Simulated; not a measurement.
## CdS under a change: Cd on a S site (antisite), symmetric start

Take a 24-atom supercell of CdS in the zinc blende structure (space group F-43m, No. 216; a = 5.8243 Å) at its relaxed geometry as the base.

Now apply this change: one S atom is replaced by Cd, atoms relaxed at fixed cell.

Computed with PBEsol, without spin-orbit coupling. Γ-centred 4×3×4 mesh, Fermi–Dirac width 0.01 eV.

```csv
quantity,base,changed,shift
pressure,0.0 GPa,1.7 GPa,+1.7 GPa
gap of the supercell,1.01 eV,0.10 eV,-0.91 eV
total moment of the cell,–,0.0 μB,–
energy gained by relaxation,–,0.59 eV,–
```

Final structure:

```yaml
crystal:
  lattice:
    - [0.00000, 5.82435, 5.82435]
    - [5.82435, -5.82435, 5.82435]
    - [5.82435, 5.82435, 0.00000]
  atoms:
    - { symbol: Cd, position: [0.50000, 0.22781, 0.50000] }
    - { symbol: S, position: [0.49970, 0.25303, 0.00015] }
    - { symbol: S, position: [0.66772, 0.58998, 0.66772] }
    - { symbol: S, position: [0.66772, 0.58998, 0.16456] }
    - { symbol: S, position: [0.83333, 0.92429, 0.83333] }
    - { symbol: S, position: [0.84313, 0.91383, 0.32844] }
    - { symbol: S, position: [0.00015, 0.25303, 0.49970] }
    - { symbol: S, position: [0.00015, 0.25303, 0.00015] }
    - { symbol: S, position: [0.16456, 0.58998, 0.66772] }
    - { symbol: S, position: [0.16667, 0.58020, 0.16667] }
    - { symbol: S, position: [0.32844, 0.91383, 0.84313] }
    - { symbol: S, position: [0.32844, 0.91383, 0.32844] }
    - { symbol: Cd, position: [0.99897, 0.00420, 0.99897] }
    - { symbol: Cd, position: [0.99897, 0.00420, 0.50205] }
    - { symbol: Cd, position: [0.16667, 0.33264, 0.16667] }
    - { symbol: Cd, position: [0.15212, 0.34251, 0.67394] }
    - { symbol: Cd, position: [0.33127, 0.66403, 0.33127] }
    - { symbol: Cd, position: [0.33127, 0.66403, 0.83745] }
    - { symbol: Cd, position: [0.50205, 0.00420, 0.99897] }
    - { symbol: Cd, position: [0.50000, 0.95642, 0.50000] }
    - { symbol: Cd, position: [0.67394, 0.34251, 0.15212] }
    - { symbol: Cd, position: [0.67394, 0.34251, 0.67394] }
    - { symbol: Cd, position: [0.83745, 0.66403, 0.33127] }
    - { symbol: Cd, position: [0.83333, 0.67591, 0.83333] }
```

Other magnetic orders, which the real material may have, were not ruled out. The cell is small, so the values are those of an ordered compound at a high defect concentration; dilute-limit values will differ. The defect started on the symmetric site and kept its symmetry, so it may sit on a saddle. Seeded moments were not kept for Cd on a S site (antisite). The defect cell is spin-polarised and ends with 0.0 μB.
